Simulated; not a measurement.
A computed series for YN: response to strain

Start from YN in the rock salt structure (space group Fm-3m, No. 225; a = 4.896 Å).

Strains are applied to the cell and any free atomic positions relax.

The values are results of r2SCAN (plane waves to 500 eV, PAW, no spin-orbit coupling), not measurements.

```tsv
case	pressure	electron mass	band gap	smallest direct gap	volume per atom
base	0.0 kbar	1.3 mₑ along k, 0.15 mₑ across (at X)	0.58 eV	0.98 eV	14.67 Å³
isotropic strain −3.00 %	187.4 kbar	1.2 mₑ along k, 0.11 mₑ across (at X)	0.41 eV	0.72 eV	13.39 Å³
isotropic strain −2.50 %	150.8 kbar	1.2 mₑ along k, 0.12 mₑ across (at X)	0.44 eV	0.77 eV	13.59 Å³
isotropic strain −2.00 %	116.6 kbar	1.2 mₑ along k, 0.13 mₑ across (at X)	0.47 eV	0.82 eV	13.80 Å³
isotropic strain −1.50 %	84.5 kbar	1.3 mₑ along k, 0.13 mₑ across (at X)	0.50 eV	0.86 eV	14.02 Å³
isotropic strain −1.00 %	54.4 kbar	1.3 mₑ along k, 0.14 mₑ across (at X)	0.53 eV	0.90 eV	14.23 Å³
isotropic strain −0.50 %	26.3 kbar	1.3 mₑ along k, 0.14 mₑ across (at X)	0.56 eV	0.94 eV	14.45 Å³
```

Masses are band curvatures over ±0.01 Å⁻¹ around the edge. Along k means along the line from Γ to the band edge. No phonon test of stability was made.

The program is a first-principles code.
